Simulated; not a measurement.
Defect migration in zinc-blende AlSb: interstitial Sb, charge state +1. The step: several atoms move together, Sb the farthest; the atom moves 1.23 Å along (0.14, -0.03, 0.14) of the unit cell; the moving atom starts with neighbours Al at 2.66, 2 Al at 2.85, Al at 2.93; 2 Sb at 3.06, 2 Sb at 3.21, 2 Sb at 3.44 Å and ends with Al at 2.56, Al at 3.20, Al at 3.21; 2 Sb at 2.83 Å. A PBE band (plane-wave PAW, one k-point at (0.250, 0.250, 0.250), 64 host sites, 32 SCF runs with any check of the saddle's order, static, no finite-size correction) gives a forward barrier of 0.11 eV. The saddle point's order was not checked. The charge state is imposed; whether it is stable for some Fermi level was not computed. Sites that were not tried may lie lower. The start lies 0.22 eV above the lowest site run (PBE).

Single points at the band's start and saddle point can refine it. Rough cost of one point, in units of the band's mean SCF on the same machine:

```tsv
Level	Cost of one point
PBE, a 2×2×2 k-point mesh shifted by half a step	about 4
r2SCAN at 500 eV, one k-point at (0.250, 0.250, 0.250)	about 2
```

**Question.** Which of these move the barrier by more than 0.1 eV, and how far does each move it?

**Answer.** Not one does. PBE, a 2×2×2 k-point mesh shifted by half a step: -0.07 eV; r2SCAN at 500 eV, one k-point at (0.250, 0.250, 0.250): -0.04 eV. Each functional is compared with PBE at the same k-points.

The program is a quantum-chemistry and plane-wave code.
